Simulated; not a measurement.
## PBE against r2SCAN: ZnTe, biaxial strain −0.34 %, plane normal [001], relaxed out of plane

Start from ZnTe in the zinc blende structure (space group F-43m, No. 216; a = 6.1792 Å). Axes: x, y, z lie along the cube axes.

(Cell as relaxed with PBE.)

Levels (PAW, earlier PAW set): PBE (420 eV, spin-orbit coupling left out); r2SCAN (500 eV, scalar-relativistic without spin-orbit coupling).

Each level relaxes its own structure.

```json
[
 {"base": "volume per atom", "PBE": "29.49 Å³", "r2SCAN": "28.58 Å³"},
 {"base": "lattice parameter a", "PBE": "6.179 Å", "r2SCAN": "6.115 Å"},
 {"base": "band gap", "PBE": "1.07 eV", "r2SCAN": "1.78 eV"}
]
```

The change: compressive biaxial strain of 0.34 % in the plane normal to [001], as in epitaxy on a mismatched substrate; the out-of-plane cell vector and the atoms relax.

| quantity | PBE | r2SCAN |
|---|---|---|
| band gap | 1.08 eV | ___ |
| shift of the gap caused by the change | +0.01 eV | ___ |
| pressure (mean of the normal stresses, compression positive) | 0.15 GPa | ___ |
| electron mass (principal values) | 0.078 mₑ (at Γ) | ___ |

### Question
What does r2SCAN give?

### Answer

- band gap, r2SCAN: 1.79 eV
- shift of the gap caused by the change, r2SCAN: +0.01 eV
- pressure (mean of the normal stresses, compression positive), r2SCAN: 0.16 GPa
- electron mass (principal values), r2SCAN: 0.11 mₑ (at Γ)

PBE's band gap lies 0.71 eV below r2SCAN's; the two agree on the shift of the gap caused by the change. Neither level is exact; r2SCAN is the comparison here, not a measurement.

With Te present, leaving out spin-orbit coupling can change the band edges. Effective masses come from finite differences of ±0.01 Å⁻¹. One number stands for values within 4 % of each other. No phonon test of stability was made.
